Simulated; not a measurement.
The reference is Fe2Si (space group P-3m1, No. 164; a = 3.883 Å, c = 4.776 Å; ferromagnetic; a cell from a computed database, its experimental status unchecked). Axes: x lies along a and z along c of the hexagonal cell.

All numbers come from PBEsol (plane waves to 420 eV, PAW, no SOC), earlier PAW set.

Before the change:

```
Quantity                     Value
-------------------  -------------
Largest site moment        2.51 μB
Magnetic state       ferromagnetic
Pressure                   0.0 GPa
Volume per atom           10.40 Å³
Band gap                      zero
```

One thing is altered: biaxial strain −4.04 %, plane normal [001], relaxed out of plane (Cartesian); in-plane vectors clamped, the third vector and the atoms free.

Task: Estimate the effect on the largest site moment, magnetic state, pressure, volume per atom and band gap.

Result: The largest site moment drops by 0.08 μB (2.51 μB → 2.43 μB); the magnetic state stays ferromagnetic; the pressure (mean of the normal stresses, compression positive) goes from zero to 17.1 GPa; the volume per atom falls by 0.53 Å³ to 9.87 Å³; the band gap remains zero.

The magnetic state is the one reached from the starting moments; the real material's order can differ, and small cells can't hold many antiferromagnetic ones. Whether these cells are dynamically stable was not tested.

The program is a code for electronic structure.
